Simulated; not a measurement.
# What uniaxial strain ε_zz = +3.00 % does to Ag

Base system: Ag in the fcc (Cu type) structure (space group Fm-3m, No. 225; a = 4.1483 Å; relaxed with 0.1 eV smearing). Axes: x, y, z lie along the cube axes.

Modification: the cell is stretched by 3.00 % along z with no lateral relaxation, atoms relaxed at fixed cell.

All numbers come from PBE (PAW, no spin-orbit coupling). k-mesh 27×27×27 (Γ-centred); smearing 0.1 eV (Fermi–Dirac).

```csv
quantity,base,changed,shift
space group,Fm-3m (No. 225),I4/mmm (No. 139),–
energy relative to the base (free energy F),0 meV/atom,+5.2 meV/atom,+5.2 meV/atom
"pressure (mean of the normal stresses, compression positive)",0.0 GPa,-2.4 GPa,-2.4 GPa
band gap,zero,zero,–
"stress (xx, yy, zz, yz, xz, xy; compression positive)",–,"(-2.2, -2.2, -3.0, 0.0, 0.0, 0.0) GPa",–
```

No phonon test of stability was made.
